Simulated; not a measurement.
A user runs the unnamed code on a (100) slab of PbTiO3 (cut from a parent of space group no. 99; 15 atoms in the cell) and asks whether the run is sound. The aim is a self-consistent single point with DFT, PBE, plane waves, PAW files.

Cell that was meant: a = 3.9000 Å, b = 4.1500 Å, c = 23.7500 Å, α = 90.00°, β = 90.00°, γ = 90.00°.

Part of the input:

Unnamed-code input:
```yaml
  pseudopotentials: { paw: { folder: ./paw }, kind: paw }
scf:
  occupations: { method: gaussian, width: 0.1 eV }
  convergence: { dr2_threshold: 1.0e+00 eV }
output:
  forces: true
  eigenvalues: true
```

Log, with long lists cut:

```
WARN basis.ecutwfc = 420 eV, the default
   [... lines left out ...]
Bands: 81, of which v1, the nominal top of the filled ones, is band 66 counted from 1 (65 counted from 0)
Symmetry: 1 space group operations
Space group: P1 (ITA 1), of the structure as read, at distance tolerance 7.3e-5 Å
k-points: 5 of 9 (time reversal used)
Initial density: superposition of atomic densities (neutral atoms: chi_scale 0, normalization atom)
Initial wavefunctions: pseudopotential atomic-orbital guess
Eigensolver: davidson
Functional: x = pbe(κ = 0.804, μ = 0.2195149727645171), c = pbe(β = 0.06672455060314922)
SCF iter   1: F=—  HF=-48364.359010 eV  |F-HF|=—  |Δ(HF+E_count)|=         —  Δρ=1.43e-1  dr2=8.72e1  ethr=3.10e-3  ⟨swp⟩=6.2  Hψ=1650  notcnv=0
all-band conjugate gradients solve this SCF's bands
preconditioner: auto → Resta (q_TF=auto, 2.283 Å⁻¹)
   [... lines left out ...]
WARN: F and its Harris–Foulkes estimate disagree by 1.68e-1 eV at the final density (on a DFT+U run the figure also counts the on-site term, by absolute value) …
solved again in the potential of the output density, both published band edges move by more than their bars of 0.0100 and 0.0100 eV — the edges read 2.588 and …
SCF 1 converged in 8 iterations: F = -48342.474627 eV  dr2 = 1.81e-1
the forces of this run sum to 1.383e-1 eV/Å along one axis, over √15 times 1.000e-2 eV/Å (the walk's relax.f_tol, or that key's default on a run that moves no …
Free energy (F): -48342.474627 eV
Internal energy: -48342.474627 eV  (E = F + TS)
E sigma→0 (E₀):  -48342.474627 eV
Fermi energy:    3.392835 eV
--- Forces (eV/Å), atoms counted from 1 ---
  atom   1  Ti    -0.06580195    -0.57523020     1.84267275
  atom   2  Ti     0.19409082    -0.25342222    -0.30766848
  atom   3  Ti     0.03134589    -0.33456058     2.78533624
  atom   4  Pb    -0.03196645     0.50635184    -1.19238064
   [... lines left out ...]
  atom  15  O      0.75851463     0.73556572    -0.59103767
--- Stress (GPa, compression-positive) ---
       -0.708838      -0.057624      -0.251796
       -0.057673      -0.313788      -0.453011
       -0.251756      -0.453295       0.418918
  P = ⅓ Tr σ = -0.2012 GPa (-2.012 kbar)
  The stress holds the Pulay correction. Without it, at fixed plane waves, as pw.x and ABINIT print it: P = -0.3710 GPa
```

Is this run sound? If not, what is wrong?

The run is not sound. The fault is a convergence threshold that is too loose. A loop that stops early leaves an energy error of second order in the density error, but errors of first order in forces and stress. To fix it, tighten the threshold. The run converged in 8 iterations without an error; against the sound input the free energy goes up by 9.3 meV/atom, the largest force goes from 2.480 to 2.806 eV/Å and the gap on the mesh goes from 1.993 to 1.606 eV.

An input that runs soundly differs in these lines (not the only fix; some lines may just follow from the change or write a value another way):
```diff
-  convergence: { dr2_threshold: 1.0e+00 eV }
```

With that input, the run converged in 17 iterations: free energy E − TS (on the zero of these files) -48342.6137 eV; top of the valence band (on the code's own zero) 2.43 eV; gap on the k-point mesh 1.99 eV; pressure averaged over the cell with its vacuum -0.06 GPa; largest force (vector length) 2.480 eV/Å (DFT, PBE, plane waves, PAW files).

On the sound input: the starting cell has typed, rounded lattice constants, without a prior relaxation at this level. The slab is cut from that crystal, and its faces are unrelaxed. Its atoms were displaced at random. Spin-orbit coupling is off. Spin polarisation is off, though cut faces can carry moments; a gap of a slab can lie between surface states. The two faces of this cut differ, and no dipole correction was used. Forces in this geometry exceed 1 eV/Å.
